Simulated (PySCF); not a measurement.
PySCF 2.14.0, MP2 (frozen core)/cc-pvdz: C[SiH2][Si@H]([SiH3])[SiH2][SiH3], 20 atoms. The geometry is a generated start, not checked to be a minimum at this level.

| Property | Value |
|---|---|
| task | mp2 |
| basis | cc-pvdz |
| two-electron scheme | exact four-centre integrals |
| frozen core | true |
| mf.init_guess | minao (default) |
| mf.DIIS | CDIIS (default) |
| mf.diis_space | 8 (default) |
| mf.conv_tol | 1e-09 (default) |
| basis functions (reference run) | 174 |

On 4 threads, 1 BLAS thread. Build: conda-forge: OpenMP (GNU), OpenBLAS with its own threads, libcint, Libxc. Single runs; times are not shown.

Values of mol.max_memory tried: 8000 MB, 4000 MB, 2000 MB, 1000 MB, 500 MB, 300 MB, 200 MB.

Task: What happens as the memory setting falls?

Result: It runs down to 200 MB, the lowest tried, with the same result. At 8000 MB: SCF integrals in memory, transformation in memory. From 1000 MB down: direct SCF, transformation through a file.

```json
[
 {"mol.max_memory": "8000 MB", "path": "SCF integrals in memory, transformation in memory", "peak memory": "1.3 GiB"},
 {"mol.max_memory": "4000 MB", "path": "SCF integrals in memory, transformation in memory", "peak memory": "1.3 GiB"},
 {"mol.max_memory": "2000 MB", "path": "SCF integrals in memory, transformation in memory", "peak memory": "1.3 GiB"},
 {"mol.max_memory": "1000 MB", "path": "direct SCF, transformation through a file", "peak memory": "0.99 GiB"},
 {"mol.max_memory": "500 MB", "path": "direct SCF, transformation through a file", "peak memory": "0.99 GiB"},
 {"mol.max_memory": "300 MB", "path": "direct SCF, transformation through a file", "peak memory": "0.99 GiB"},
 {"mol.max_memory": "200 MB", "path": "direct SCF, transformation through a file", "peak memory": "0.99 GiB"}
]
```

Peak memory is the kernel's count for the largest process, libraries included and scratch files not. The peak passes the setting at 1000 MB, 500 MB, 300 MB, 200 MB: it is no hard cap. MP2's transformation through a file may take 2000 MB even at lower settings.
